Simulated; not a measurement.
A 120-atom cell of Al on the Ga site in beta Ga2O3, charge 0, off equilibrium (a step of a relaxation). Level of theory: PBE, PAW (plane waves to 420 eV). 2×2×2 shifted k-points, no spin polarisation. The relaxation began from host sites, with small random moves. Other starts of this defect can end lower.

```
120
Lattice="12.455 0.000 0.002 0.000 9.250 0.000 -2.785 0.000 11.420" Properties=species:S:1:pos:R:3 pbc="T T T"
Ga     0.020     0.005     4.572
Al     1.593     1.502     1.806
Ga     3.297    -0.021     3.896
Ga     4.857     1.547     1.139
Ga     6.227     1.542     4.529
Ga     7.766     0.008     1.796
Ga     9.536     1.547     3.918
Ga    11.063     0.040     1.165
O     -1.020     1.553     4.229
O      1.858     0.011     0.636
O      1.378     0.045     3.209
O      3.416     1.535     2.448
O      2.968     1.530     5.078
O      5.818     0.007     1.467
O      5.231     0.003     4.233
O      8.108     1.541     0.626
O      7.603     1.548     3.223
O      9.685     0.003     2.492
O      9.168     0.000     5.095
O     12.090     1.543     1.490
Ga    -1.333    -0.006    10.264
Ga     0.143     1.548     7.513
Ga     1.913    -0.014     9.605
Ga     3.434     1.540     6.876
Ga     4.849     1.550    10.239
Ga     6.375    -0.003     7.505
Ga     8.139     1.545     9.640
Ga     9.644    -0.002     6.884
O     -2.369     1.554     9.961
O      0.475     0.001     6.336
O     -0.011     0.000     8.935
O      2.063     1.542     8.196
O      1.566     1.565    10.786
O      4.432     0.001     7.176
O      3.857     0.000     9.954
O      6.708     1.543     6.331
O      6.217     1.540     8.937
O      8.287    -0.005     8.207
O      7.810    -0.003    10.813
O     10.649     1.541     7.187
Ga     0.009     3.110     4.521
Ga     1.520     4.602     1.826
Ga     3.314     3.080     3.910
Ga     4.821     4.625     1.155
Ga     6.235     4.625     4.537
Ga     7.774     3.090     1.789
Ga     9.519     4.626     3.912
Ga    11.088     3.077     1.215
O     -0.979     4.626     4.236
O      1.885     3.023     0.638
O      1.375     3.075     3.218
O      3.441     4.624     2.477
O      2.958     4.627     5.080
O      5.821     3.091     1.464
O      5.225     3.087     4.226
O      8.115     4.624     0.621
O      7.604     4.627     3.222
O      9.695     3.087     2.487
O      9.169     3.084     5.089
O     12.083     4.637     1.469
Ga    -1.373     3.080    10.256
Ga     0.141     4.616     7.511
Ga     1.904     3.078     9.625
Ga     3.432     4.623     6.879
Ga     4.857     4.632    10.239
Ga     6.377     3.078     7.504
Ga     8.145     4.612     9.641
Ga     9.660     3.077     6.882
O     -2.373     4.614     9.976
O      0.495     3.077     6.332
O     -0.024     3.086     8.947
O      2.069     4.625     8.191
O      1.566     4.631    10.783
O      4.430     3.088     7.174
O      3.857     3.086     9.951
O      6.721     4.624     6.325
O      6.220     4.624     8.934
O      8.288     3.082     8.200
O      7.792     3.079    10.813
O     10.656     4.621     7.178
Ga     0.015     6.170     4.532
Ga     1.517     7.673     1.793
Ga     3.307     6.169     3.915
Ga     4.817     7.713     1.167
Ga     6.235     7.712     4.533
Ga     7.761     6.170     1.798
Ga     9.528     7.710     3.912
Ga    11.056     6.175     1.179
O     -0.987     7.718     4.247
O      1.906     6.171     0.640
O      1.375     6.183     3.220
O      3.473     7.723     2.514
O      2.950     7.718     5.074
O      5.817     6.165     1.462
O      5.242     6.163     4.237
O      8.104     7.709     0.626
O      7.605     7.707     3.224
O      9.687     6.161     2.493
O      9.181     6.170     5.090
O     12.038     7.680     1.492
Ga    -1.378     6.166    10.262
Ga     0.136     7.706     7.501
Ga     1.906     6.170     9.624
Ga     3.429     7.710     6.872
Ga     4.853     7.713    10.249
Ga     6.374     6.171     7.505
Ga     8.141     7.707     9.633
Ga     9.650     6.162     6.885
O     -2.372     7.707     9.967
O      0.491     6.166     6.330
O     -0.015     6.165     8.936
O      2.067     7.707     8.188
O      1.562     7.711    10.791
O      4.432     6.163     7.170
O      3.858     6.170     9.953
O      6.713     7.707     6.333
O      6.222     7.712     8.938
O      8.291     6.167     8.203
O      7.790     6.167    10.808
O     10.649     7.710     7.184
```

Q: Which atoms (counted from 1) feel the largest forces, and how much energy is released by the end of this relaxation?

A: 
```
atom     Fx     Fy     Fz  size (eV/Å)
----  -----  -----  -----  -----------
Ga1   -0.24   0.33  -0.94         1.02
O100   0.05   0.90  -0.07         0.91
Ga8    0.20  -0.66   0.54         0.87
O9     0.76  -0.06   0.28         0.81
Ga41   0.09  -0.74   0.24         0.78
```
Relaxation lowers the energy by 0.27 eV.
